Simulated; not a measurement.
Worked calculations on one periodic cell of amorphous Si24O49Ca: Si24O49Ca, 74 atoms, volume 1155.9 Å³, made by a melt-quench on the CHGNet potential and relaxed with DFT. O atoms were pushed apart under 1.9 Å during the dynamics, to hinder bonds among them. It is a model cell: composition and starting density were chosen by hand, and all elements were melted together. Cycles of charging were run to anneal it. All values below come from PBE, scalar-relativistic without spin-orbit coupling (plane waves to 420 eV, PAW). Sampling: a 2×2×2 Γ-centred mesh; Fermi-Dirac width 0.02 eV; no spin polarisation. Its volume was relaxed, its shape was free, and it stands at a mean pressure of 0.0 GPa with stress components up to 0.1 GPa; the relaxation ran on the zone centre alone. Its density went from a set 2.23 to 2.15 g/cm³. The cell is small and was quenched far faster than a real film, so it is one sample of the glass.

Four energies for an added electron at PBE on the zone centre alone (charged cells in a uniform background, spin-polarised): neutral at the neutral geometry -44958.601 eV; charged at the neutral geometry -44952.660 eV; charged and relaxed -44952.685 eV; neutral at the charged geometry -44958.571 eV.

Question: Find the two relaxation energies and their sum, the reorganisation energy.

Answer: On charging: -44952.660 − (-44952.685) = 0.025 eV. On discharging: -44958.571 − (-44958.601) = 0.030 eV. The sum is 0.055 eV. The carrier's level spreads over 52 of the 74 atoms' worth, more than a fifth of the atoms or a third of the atoms of its main element (six at least), and the sum is small, so it counts as a band carrier, whose relaxation energy shrinks as the cell grows. PBE's self-interaction favours spread-out carriers, so a hybrid can localise more.

Four energies for a hole at PBE on the zone centre alone (charged cells in a uniform background, spin-polarised): neutral at the neutral geometry -44958.601 eV; charged at the neutral geometry -44959.738 eV; charged and relaxed -44960.057 eV; neutral at the charged geometry -44958.101 eV.

Question: Find the two relaxation energies and their sum, the reorganisation energy.

Answer: On charging: -44959.738 − (-44960.057) = 0.319 eV. On discharging: -44958.101 − (-44958.601) = 0.500 eV. The sum is 0.819 eV. The carrier's level spreads over 4 of the 74 atoms' worth, so it counts as localised, most on one O atom with neighbours Si 1.58 Å, Ca 2.11 Å (neutral geometry). The values are uncorrected: the image energy of a point charge in this cell, 2.84 × 14.40 / (2 × 10.5) = 1.9 eV before screening, is screened by electrons alone at the fixed geometry and by ions too after relaxing, and the carrier can be spread before it relaxes, so the charging term can be off by up to that value times 1/ε∞. The discharging term compares two neutral cells, so it has no image energy of its own. PBE's self-interaction favours spread-out carriers, so a hybrid can localise more.
